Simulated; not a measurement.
Base system: HgTe in the zinc blende structure (space group F-43m, No. 216; a = 6.651 Å).

The other end (x = 1) is CdTe in the zinc blende structure (space group F-43m, No. 216): 36.23 Å³/atom, gap 0.59 eV.

Computed with plane-wave PAW DFT at the PBE level (unnamed code 420 eV), no spin-orbit coupling.

Cd replaces a fraction x of Hg; each row is one arrangement (x, atoms in the cell, starting space group or random), fully relaxed.

One change was made to it. Results:

| quantity | base | after |
|---|---|---|
| mean first-shell distances | – | Hg–Te 2.878 Å (end compound 2.880 Å), Cd–Te 2.867 Å (end compound 2.866 Å) |
| volume per atom | 36.77 Å³ | 36.41 Å³ |

Question: What was done to the base?
(A) x(Cd) = 0.667, 6 atoms, I-4m2
(B) x(Cd) = 0.333, 6 atoms, I-4m2
(C) x(Cd) = 0.5, 8 atoms, P-4m2

Answer: A, x(Cd) = 0.667, 6 atoms, I-4m2. For comparison, the mean first-shell distances in the other runs: x(Cd) = 0.5, 8 atoms, P-4m2 gives Hg–Te 2.878 Å (end compound 2.880 Å), Cd–Te 2.868 Å (end compound 2.866 Å); x(Cd) = 0.333, 6 atoms, I-4m2 gives Hg–Te 2.879 Å (end compound 2.880 Å), Cd–Te 2.868 Å (end compound 2.866 Å).

These are small ordered cells, not random alloys; other orderings at the same x differ. Spin-orbit coupling, missing from the scalar runs, can matter with Hg and Te. Stability against distortions was not tested. All final runs are without spin polarisation.
